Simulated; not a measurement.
Take AlPt₃ (space group P4/mbm, No. 127; a = 5.4483 Å, c = 7.8475 Å; a cell from a computed database, its experimental status unchecked) as the base. Axes: x, y, z lie along a, b, c of the conventional cell.

Method: PBEsol, PAW, cutoff 420 eV, no SOC.

Base values:

```
Property                        Result
-----------------------------  -------
Pressure                       0.0 GPa
Shortest interatomic distance  2.546 Å
Band gap                          zero
```

One thing is altered: the cell is stretched by 5.05 % along x with no lateral relaxation, atoms relaxed at fixed cell.

Q: What happens to the largest internal atomic displacement, energy relative to the base, pressure, shortest interatomic distance and band gap?

A: The largest internal atomic displacement comes out as 0.023 Å; the energy goes up by 37 meV/atom; the pressure (mean of the normal stresses, compression positive) goes from zero to -10.1 GPa; the shortest interatomic distance goes up by 0.020 Å (2.546 Å → 2.566 Å); the band gap stays zero.

Without a gap, meshes like the base's 7×7×5 leave anisotropic stresses uncertain by several tenths of a GPa, and small strain energies with them. The cells carry an imposed strain or load. Whether these cells are dynamically stable was not tested. The final runs are not spin-polarised.
